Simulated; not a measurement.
# Alloy series in MgS

Take MgS in the rock salt structure (space group Fm-3m, No. 225; a = 5.203 Å) as the base.

The other end (x = 1) is MgSe in the rock salt structure (space group Fm-3m, No. 225): 20.48 Å³/atom, gap 2.48 eV.

Se replaces a fraction x of S; each row is one arrangement (x, atoms in the cell, starting space group or random), fully relaxed.

All numbers come from r2SCAN, no SOC.

| Se fraction x | volume per atom (Å³/atom) |
|---|---|
| 0 | 17.608 |
| 0.333 (Immm, 6 atoms) | 18.560 |
| 0.333 (I4/mmm, 6 atoms) | 18.588 |
| 0.5 (Pmmn, 8 atoms) | ? |
| 0.667 (Immm, 6 atoms) | 19.516 |
| 0.667 (I4/mmm, 6 atoms) | 19.548 |
| 0.75 (P4/mmm, 8 atoms) | 19.783 |
| 0.75 (Cmmm, 8 atoms) | 19.757 |
| 1 | 20.481 |

Fit V(x) = (1 − x) V(0) + x V(1) − b x(1 − x) with the ends held (b = 0 is Vegard's rule) to the rows shown and predict the withheld row.

Least squares on the printed values gives b = -0.04 Å³/atom, against 19.044 Å³/atom from the straight line alone (largest residual 0.017 Å³/atom); this predicts 19.054 Å³/atom, and the run gives 19.033 Å³/atom, 0.021 lower.

These are small ordered cells, not random alloys; other orderings at the same x differ. Gaps are read on the SCF mesh and a high-symmetry path. Stability against distortions was not tested.
